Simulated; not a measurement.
N on several surfaces, at the site that PBE finds strongest, against ½ N2(g): adsorption energy (eV) by functional, in the program (plane waves, PAW). All structures are PBE's; the other columns are single points with references at the same level. No spin-orbit coupling, Hubbard U or dispersion.

Host crystals: monolayer 1H MoS2, with a band gap; 3C silicon carbide, with a band gap; monolayer 1H WS2, with a band gap (PBE, scalar-relativistic without spin-orbit coupling).

| system | PBE | RPBE | r2SCAN |
|---|---|---|---|
| monolayer 1H WS2 basal plane, top S, 79 Å² an adsorbate | 3.99 | 4.10 | 3.96 |
| monolayer 1H MoS2 basal plane, top S, 79 Å² an adsorbate | 3.77 | 3.88 | 3.75 |
| silicon (111) (2x2 Si adatom at T4), over Si at depth 1.3 Å, 52 Å² an adsorbate | -0.20 | -0.02 | -0.50 |
| 3C silicon carbide (110) (cut with C + Si on top), top C, 54 Å² an adsorbate | 0.72 | 0.91 | 0.61 |

The rows are a random draw from the class, without slabs that broke up, higher cuts of a face and adsorbates that left their site. Mean shift from PBE over these rows: RPBE 0.15 eV (from 0.11 to 0.20, 4 rows); r2SCAN -0.11 eV (from -0.30 to -0.02, 4 rows).

The program is an electronic-structure code.
